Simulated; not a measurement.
Consider Mg2Sn (space group Fm-3m, No. 225; a = 6.747 Å; relaxed with 0.1 eV smearing). Axes: x, y, z lie along the cube axes.

Structures relaxed with plane-wave PAW DFT at the PBEsol level (unnamed code 420 eV), scalar-relativistic without spin-orbit coupling.

Base:

Simulated powder pattern, Mo Kα, λ = 0.71073 Å (kinematic, ideal powder, no thermal factors, no anomalous dispersion; the 8 strongest lines at most, above 2 %, up to 2θ = 40°):

```json
[
 {"2θ (°)": "10.47", "I/Imax (%)": "100", "hkl": "(111)"},
 {"2θ (°)": "17.13", "I/Imax (%)": "90", "hkl": "(220)"},
 {"2θ (°)": "20.12", "I/Imax (%)": "56", "hkl": "(311)"},
 {"2θ (°)": "24.32", "I/Imax (%)": "17", "hkl": "(400)"},
 {"2θ (°)": "26.54", "I/Imax (%)": "25", "hkl": "(331)"},
 {"2θ (°)": "29.91", "I/Imax (%)": "35", "hkl": "(422)"},
 {"2θ (°)": "31.77", "I/Imax (%)": "19", "hkl": "(511)"},
 {"2θ (°)": "36.31", "I/Imax (%)": "18", "hkl": "(531)"}
]
```

Modification: biaxial strain −1.11 %, plane normal [001], relaxed out of plane (Cartesian); in-plane vectors clamped, the third vector and the atoms free.

After the change:

Simulated powder pattern, Mo Kα, λ = 0.71073 Å (kinematic, ideal powder, no thermal factors, no anomalous dispersion; the 8 strongest lines at most, above 2 %, up to 2θ = 40°):

| 2θ (°) | I/Imax (%) | hkl |
|---|---|---|
| 10.52 | 100 | (111) |
| 17.16 | 60 | (202) |
| 17.33 | 29 | (220) |
| 20.03 | 19 | (113) |
| 20.31 | 37 | (311) |
| 26.60 | 17 | (313) |
| 29.86 | 12 | (224) |
| 30.15 | 23 | (422) |

The indices refer to the base's conventional cell; one index is shown for lines that coincide. The space group is now I4/mmm (No. 139).

Stability against distortions was not tested.
